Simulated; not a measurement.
Checking a run of the unnamed code on HfGe (I4_1md, 4 atoms in the cell). The aim is a self-consistent single point with DFT, revPBE, plane waves, default PAW files made with PBE.

Cell that was meant: a = 6.5855 Å, b = 6.5855 Å, c = 6.5855 Å, α = 148.37°, β = 148.37°, γ = 45.34°.

Part of the input:

Unnamed-code input:
```yaml
    - { symbol: Ge, position: [0.916000, 0.416000, 0.500000] }
basis:
  ecutwfc: 420.0
  ecutrho_ratio: 2
kpoints:
  mp_grid: { grid: [10, 10, 10] }
hamiltonian:
```

The program printed (abridged):

```
WARN basis.ecutrho_ratio = 2 (ecutrho = 840 eV) is below the records' recommended cutoff
   [... lines left out ...]
PAW frozen core: Ge, regenerated for the run's functional, and the local potential with it
Initial density: superposition of atomic densities (neutral atoms: chi_scale 0, normalization atom), corrected by the library's trained network
Initial wavefunctions: pseudopotential atomic-orbital guess
Eigensolver: davidson
Functional: x = revpbe(κ = 1.245, μ = 0.2195149727645171), c = pbe(β = 0.06672455060314922)
SCF iter   1: F=—  HF=-40059.441385 eV  |F-HF|=—  |Δ(HF+E_count)|=         —  Δρ=5.38e-3  dr2=2.81e-2  ethr=1.77e-3  ⟨swp⟩=5.3  Hψ=14883  notcnv=0  defer=27
all-band conjugate gradients solve this SCF's bands
preconditioner: auto → Kerker (q_TF=auto, 2.738 Å⁻¹)
SCF iter   2: F=—  HF=-40059.440172 eV  |F-HF|=—  |Δ(HF+E_count)|=   1.21e-3  Δρ=3.57e-3  dr2=1.33e-2  ethr=3.51e-5  ⟨swp⟩=2.0  Hψ=7374  notcnv=0  defer=49
   [... lines left out ...]
SCF iter   6: F=—  HF=-40059.439063 eV  |F-HF|=—  |Δ(HF+E_count)|=   1.39e-5  Δρ=7.45e-5  dr2=3.15e-6  ethr=3.03e-8  ⟨swp⟩=2.0  Hψ=8910  notcnv=0  defer=49
SCF iter   7: F=—  HF=-40059.439064 eV  |F-HF|=—  |Δ(HF+E_count)|=   6.94e-7  Δρ=1.69e-5  dr2=1.72e-7  ethr=3.93e-9  ⟨swp⟩=2.0  Hψ=7072  notcnv=0  defer=49
SCF iter   8: F=-40059.439064 eV  HF=-40059.439064 eV  |F-HF|=6.38e-9  |Δ(HF+E_count)|=   6.07e-8  Δρ=4.57e-6  dr2=1.23e-8  ethr=1.25e-10  ⟨swp⟩=8.8  Hψ=21638  notcnv=0
SCF 1 converged in 8 iterations: F = -40059.439064 eV  dr2 = 1.23e-8
Free energy (F): -40059.439064 eV
Internal energy: -40059.299841 eV  (E = F + TS)
E sigma→0 (E₀):  -40059.369453 eV
Entropy (-TS):   -0.139223 eV (-34.806 meV/atom)
Fermi energy:    16.331240 eV
--- Forces (eV/Å), atoms counted from 1 ---
  atom   1  Hf    -0.00000000     0.00000000    -0.17361129
  atom   2  Hf     0.00000000     0.00000000    -0.17361129
  atom   3  Ge    -0.00000000    -0.00000000     0.17357715
  atom   4  Ge     0.00000000     0.00000000     0.17357715
--- Stress (GPa, compression-positive) ---
        9.008829       0.000000       0.000000
        0.000000       9.008829      -0.000000
        0.000000       0.000000      10.776640
  P = ⅓ Tr σ = 9.5981 GPa (95.981 kbar)
  The stress holds the Pulay correction, which leaves out the density cutoff's part. Without it, at fixed plane waves, as pw.x and ABINIT print it …
settings of this run that can trade accuracy for cost: basis.ecutrho_ratio < 4. Do not mix this run's numbers with those of runs without the same settings …
```

Task: Is anything amiss in this input, and did it matter?

Result: The run is not sound. The fault is a density cutoff or grid that is too coarse. The charge density holds wave vectors up to twice those of the orbitals (four times the energy cutoff), and augmentation charges need more still. To fix it, restore the density cutoff. The run converged in 8 iterations without an error; against the sound input the free energy goes down by 14.4 meV/atom, the pressure goes from 8.92 to 9.60 GPa and the largest force stays at 0.174 eV/Å. The full log also holds (shortened here): “WARN basis.ecutrho_ratio = 2 (ecutrho = 840 eV) is below the records' recommended cutoff”. At a fixed set of plane waves, without the program's Pulay estimate, the pressure is 9.56 GPa against 8.88 GPa.

The sound input it was made from differs as follows (other fixes are possible):
```diff
-  ecutrho_ratio: 2
```

With that input, the run converged in 8 iterations: free energy E − TS (on the zero of these files) -40059.3813 eV; Fermi level (on the code's own zero) 16.33 eV; pressure 8.92 GPa; largest force (vector length) 0.174 eV/Å (DFT, revPBE, plane waves, default PAW files made with PBE).

On the sound input: the starting cell was generated: these elements placed on a structure prototype, without a prior relaxation; it need not be a known phase or ordering of this composition. Its lattice was rescaled by a random factor within 2.5 % of one. With a pressure of about 9 GPa the cell is away from its equilibrium volume at this level. The unnamed code's pressure includes its estimate of the finite-basis (Pulay) stress.
